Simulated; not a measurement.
## Variants of one calculation on OsO₂ (P4_2/mnm, 6 atoms in the cell)

```yaml
crystal:
  lattice:
    - [4.33659, 0.00000, 0.00000]
    - [0.00000, 4.33659, 0.00000]
    - [0.00000, 0.00000, 2.79278]
  atoms:
    - { symbol: Os, position: [0.00000, 0.00000, 0.00000] }
    - { symbol: Os, position: [0.50000, 0.50000, 0.50000] }
    - { symbol: O, position: [0.30496, 0.30496, 0.00000] }
    - { symbol: O, position: [0.80496, 0.19504, 0.50000] }
    - { symbol: O, position: [0.19504, 0.80496, 0.50000] }
    - { symbol: O, position: [0.69504, 0.69504, 0.00000] }
```

Base run A: PBEsol, default PAW files made with PBE, self-consistent single point.

Its settings: basis.ecutwfc = 420 eV; kpoints.mp_grid.grid = 8 8 12; hamiltonian.xc = pbesol; hamiltonian.pseudopotentials = {kind: paw} (the program's default PAW files); scf.occupations.method = cold; scf.occupations.width = 0.05 eV.

The starting cell was generated: these elements placed on a structure prototype, without a prior relaxation; it need not be a known phase or ordering of this composition. Its lattice was rescaled by a random factor within 2.5 % of one. Spin polarisation is off. In the base run, with a pressure of about 102 GPa the cell is away from its equilibrium volume at this level. In the base run, forces exceed 1 eV/Å. The program's pressure includes its estimate of the finite-basis (Pulay) stress.

ΔF is the free energy per atom less that of run A. A dash stands where there is no value to compare (another energy zero or no entropy term, no result, no spin, no clean gap, or a mesh too coarse for one). Absolute energies have different zeros for different potentials, functionals, Hubbard and dispersion terms and are not compared across them.

Run A gave: pressure (GPa) 102.10; largest force (eV/Å) 3.289; k-points 105.

Runs:
- B: hamiltonian.xc: pbesol → blyp [BLYP]
- C: scf.occupations.width: 0.05 eV → 0.3 eV
- D: kpoints.mp_grid.grid: 8 8 12 → 6 6 9
- E: kpoints.mp_grid.grid: 8 8 12 → 6 6 9; scf.occupations.width: 0.05 eV → 0.1 eV
- F: kpoints.mp_grid.grid: 8 8 12 → 2 2 2
- G: magnetization.noncollinear: default → true; magnetization.spin_orbit: default → true [PBEsol with spin-orbit coupling]
- H: scf.mixing.preconditioner: default (the program chose Kerker) → resta; scf.mixing.eps_inf: default → 5
- I: scf.mixing.algorithm: default (the program chose MSR1) → anderson; scf.mixing.beta: default → 1
- J: scf.mixing.algorithm: default (the program chose MSR1) → msr1

**Question.** What does run C change against A?

**Answer.** The free energy drops by 2.2 meV/atom, the pressure stays near 102.09 GPa while the zz stress (positive for compression) goes from 141.99 to 140.49 GPa and the largest force goes from 3.289 to 3.312 eV/Å.

**Question.** What does run G change against A?

**Answer.** The pressure goes from 102.10 to 103.3 GPa and the largest force goes from 3.289 to 3.182 eV/Å.

```tsv
run	ΔF (meV/atom)	pressure (GPa)	largest force (eV/Å)	k-points
A	0.00	102.10	3.289	105
B	–	129.79	3.535	105
C	-2.2	102.09	3.312	105
D	-1.61	102.03	3.344	50
E	-1.52	102.00	3.347	50
F	-48.8	100.84	1.546	6
G	–	103.34	3.182	105
H	0.00	102.10	3.289	105
I	0.00	102.10	3.289	105
J	0.00	102.10	3.289	105
```

Keys are those of the program.
